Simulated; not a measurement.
This concerns the energy change on adding I to slab B from I (Cmce). Reaction: cell B + I (Cmce) → cell A. Negative: the products are lower in energy.

Cell A: a slab of Pt (fcc, Fm-3m) cut along (111), 13 atoms, hexagonal cell of 4.81 Å (20.1 Å²), symmetry P31m within 0.02 Å, 9.0 Å thick under 16 Å of vacuum, in-plane vectors held at the crystal's; planes from bottom to top: Pt3 × 4 | I, its two faces unlike (dipole correction applied); added, foreign or displaced atoms, above the top plane: I bound to 3 Pt at 2.74 Å; against B it holds I more, on a cell with three atoms a plane; spin state with PBE: run without spin, k-point mesh 11×11×1.
```
Pt12I
1.0
    4.81328     0.00000     0.00000
    2.40664     4.16842     0.00000
    0.00000     0.00000    25.04857
Pt I
12 1
Cartesian
 -0.00047   0.00000   7.97441
  1.60443   0.00000  10.29735
  0.79322   1.40505  12.54013
 -0.05062   0.00000  14.83143
  2.40687   1.38988   7.97441
  4.01107   1.38947  10.26897
  3.19986   2.76337  12.54013
  2.43195   1.43331  14.83143
  4.81351   2.77854   7.97441
  1.60443   2.77895  10.26897
  3.22684   0.00000  12.54013
  4.83859   2.73511  14.83143
  1.60443   0.00000  17.01739
```

Cell B: a slab of Pt (fcc, Fm-3m) cut along (111), 12 atoms, hexagonal cell of 4.81 Å (20.1 Å²), symmetry P-3m1 within 0.02 Å, 6.9 Å thick under 16 Å of vacuum, in-plane vectors held at the crystal's; planes from bottom to top: Pt3 × 4; all atoms within 0.5 Å of the crystal's sites, so no reconstruction; spin state with PBE: run without spin, k-point mesh 11×11×1.
```
CELL_PARAMETERS angstrom
      4.81328     0.00000     0.00000
      2.40664     4.16842     0.00000
      0.00000     0.00000    22.80700
ATOMIC_POSITIONS crystal
  Pt 0.00000 0.00000 0.34972
  Pt 0.33333 0.00000 0.45048
  Pt 0.00000 0.33333 0.54952
  Pt 0.00000 0.00000 0.65028
  Pt 0.33333 0.33333 0.34972
  Pt 0.66667 0.33333 0.45048
  Pt 0.33333 0.66667 0.54952
  Pt 0.33333 0.33333 0.65028
  Pt 0.66667 0.66667 0.34972
  Pt 0.00000 0.66667 0.45048
  Pt 0.66667 0.00000 0.54952
  Pt 0.66667 0.66667 0.65028
```

Reference: I (Cmce), 4 atoms in the cell, k-point mesh 10×10×4 on the run's own vectors. Conventional cell: a = 7.3486 Å, b = 4.4868 Å, c = 9.6507 Å, α = β = γ = 90.00°.

Plane-wave PAW calculations with the program, its PAW set soft_1, cutoff 420 eV, 500 eV for r2SCAN. The structures are at rest with PBE+D3(BJ), within the held lattices; other levels are single points on them. Neutral cells; Fermi-Dirac smearing of at most 0.10 eV in the solids, energies taken to zero width. The lattices are those relaxed with PBE+D3(BJ), so at other levels the solids can be strained, which adds to the spread. A dispersion term (D3(BJ), or D4 for r2SCAN) was computed beside these levels and is taken off wherever the name lacks it. Space groups of crystals are read within 0.01 Å. Static lattices, no vibrational contributions. No structure search was made; lower ones may exist. The runs are scalar-relativistic, without spin-orbit coupling. No correction for cell size. Cell A has symmetry P31m within 0.02 Å and got no random move, so less symmetric positions, which may lie lower, weren't tried.

### Question
What is the computed value (r2SCAN)?

### Answer
-1.30 eV, for cell B + I (Cmce) → cell A.

### Question
How does the value move with the functional?

### Answer
```json
[
 {"Method": "PBE", "value (eV)": "-1.06", "less r2SCAN": "0.24"},
 {"Method": "PBE+D3(BJ)", "value (eV)": "-1.40", "less r2SCAN": "-0.10"}
]
```

The levels shown span 0.34 eV, from PBE+D3(BJ) (-1.40) to PBE (-1.06).
